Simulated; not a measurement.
Given:

```
CELL_PARAMETERS angstrom
      4.55986     0.00000     0.00000
      0.00000     4.55986     0.00000
      0.00000     0.00000     2.91045
ATOMIC_POSITIONS crystal
  Ti 0.00000 0.00000 0.00000
  Ti 0.50000 0.50000 0.50000
  O  0.30312 0.30312 0.00000
  O  0.80312 0.19688 0.50000
  O  0.19688 0.80312 0.50000
  O  0.69688 0.69688 0.00000
```

No spin polarisation.

Level of theory: Kohn–Sham DFT with the PBE functional, run with PAW and 420 eV plane waves, no spin-orbit coupling. k-mesh 7×7×11 (Γ-centred); smearing 0.05 eV (Fermi–Dirac).

**Question.** Predict the band gap and width of the top valence band.

**Answer.** Band gap: 1.91 eV
Width of the top valence band: 1.67 eV

The cells carry an imposed strain or load. No phonon test of stability was made. All final runs are without spin polarisation. The cell was made from TiO2 in the rutile structure (space group P4_2/mnm, No. 136) by this change: isotropic strain −1.80 %.
